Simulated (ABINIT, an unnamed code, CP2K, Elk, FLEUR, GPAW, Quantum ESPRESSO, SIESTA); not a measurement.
## FeAs₂ (P1, 6 atoms in the cell) computed with different codes at matched settings

Self-consistent single point.

```
FeAs2
1.0
    5.24610     0.00000     0.00000
    0.00000     5.96022     0.00000
    0.00000     0.00000     2.87388
Fe As
2 4
Direct
  0.00479   0.99521   0.00285
  0.48401   0.49974   0.49724
  0.18626   0.36282   0.98356
  0.82684   0.63988   0.00411
  0.67441   0.14630   0.49333
  0.32370   0.85606   0.51892
```

All programs got the same cell, k-point mesh and kind of occupations (in the unnamed code's words: kpoints.mp_grid.grid = 3 3 5; scf.occupations.method = fermi_dirac; scf.occupations.width = 0.01 eV); potentials, basis and cutoffs are each program's usual ones.

```csv
code,model,pressure (GPa),largest force (eV/Å),gap on the mesh (eV),k-points,cutoff
Quantum ESPRESSO,"LDA (PZ), PSlibrary ultrasoft (LDA) pseudopotentials",-4.95,1.776,0.375,23,55 Ry
Elk,"LDA (PW92), all-electron FP-LAPW, Elk's shipped species files, LAPW+lo basis",–,–,0.340,45,rgkmax 7.5
SIESTA,"LDA PW92, numerical atomic orbitals DZP, PseudoDojo LDA standard norm-conserving potentials (rewritten from UPF to PSML)",-0.15,1.931,0.274,23,grid 350 Ry
ABINIT,"LDA (PW92), PAW (JTH v2.0 LDA PAW)",-6.43,1.688,0.347,23,30 Ha
unnamed code,"LDA (PW92), PAW files made with PBE",-6.10,1.687,0.351,23,420 eV
FLEUR,"LDA (Perdew-Zunger), all-electron FLAPW (FLEUR), scalar-relativistic valence",–,1.704,0.345,23,Kmax 4.1 1/bohr
CP2K,"LDA (Pade form), GPW, DZVP-MOLOPT-SR-GTH basis, GTH-PADE potentials (GTH_POTENTIALS)",-5.36,1.755,0.349,23,grid 600 Ry
GPAW,"LDA (Perdew-Wang 92), GPAW PAW datasets LDA (gpaw-data 1.0.1)",-5.55,1.732,0.337,23,850 eV
```

Size of the force on each atom (eV/Å): Sizes of forces hide their directions.

```json
[
 {"code": "Quantum ESPRESSO", "Fe1": "0.829", "Fe2": "1.776", "As3": "1.186", "As4": "0.542", "As5": "0.903", "As6": "0.681"},
 {"code": "SIESTA", "Fe1": "0.915", "Fe2": "1.931", "As3": "1.413", "As4": "0.787", "As5": "0.905", "As6": "0.602"},
 {"code": "ABINIT", "Fe1": "0.784", "Fe2": "1.688", "As3": "1.091", "As4": "0.538", "As5": "0.881", "As6": "0.667"},
 {"code": "unnamed code", "Fe1": "0.786", "Fe2": "1.687", "As3": "1.094", "As4": "0.528", "As5": "0.882", "As6": "0.670"},
 {"code": "FLEUR", "Fe1": "0.794", "Fe2": "1.704", "As3": "1.103", "As4": "0.550", "As5": "0.883", "As6": "0.667"},
 {"code": "CP2K", "Fe1": "0.815", "Fe2": "1.755", "As3": "1.175", "As4": "0.519", "As5": "0.857", "As6": "0.643"},
 {"code": "GPAW", "Fe1": "0.805", "Fe2": "1.732", "As3": "1.154", "As4": "0.519", "As5": "0.873", "As6": "0.656"}
]
```

A dash marks a value that a program does not give, or that is left out as unsure.

Gaps are read on the mesh. Another mesh or the band path gives a smaller gap, so these values are not converged in the mesh.

The spread over the programs that give each value: pressure within 6.28 GPa; largest force within 0.244 eV/Å; gap on the mesh within 0.101 eV.

The starting cell comes from a database of computed structures (which also holds hypothetical and non-ambient phases and stackings), without a prior relaxation at this level. Its atoms were displaced at random from the sites of space group no. 58. On the unnamed code's run: In the base run, with a pressure of about -6 GPa the cell is away from its equilibrium volume at this level. In the base run, forces exceed 1 eV/Å. Another mesh or the band path of this cell gives a smaller gap, so this value is not converged in the mesh.

Problem. Why do the programs differ, and what cannot be compared?

Solution. Differences of this kind can come from the potentials, where these differ, and from what each basis and cutoff leave unconverged. The valence holds different numbers of electrons (Quantum ESPRESSO 36, SIESTA 92, ABINIT 92, the unnamed code 92, FLEUR 92, CP2K 52, GPAW 36). The zero of total energies and Fermi levels follows the potentials and each program's conventions, so they are not compared here. SIESTA and CP2K use small atom-centred bases, whose incompleteness enters pressures, forces and empty levels differently from a plane-wave cutoff. Elk and FLEUR treat all electrons, but the usual bases taken here (sphere radii, linearisation, local orbitals, empty states) were not tested for convergence, so the values are no reference for the others. The unnamed code's pressure is given at a fixed set of plane waves, as the other plane-wave codes print theirs; with its correction for the finite basis it is -6.03 GPa. The same LDA comes in different parametrisations, which differ slightly. The programs reduce the same mesh by symmetry to different extents, which changes the work and not the result. In the pressure, SIESTA (by 5.67) lies more than 1 GPa from the median of the plane-wave programs. In the force vectors, SIESTA (by 0.380) lies more than 0.08 eV/Å from the median of the plane-wave programs.

Keys are those of the unnamed code.
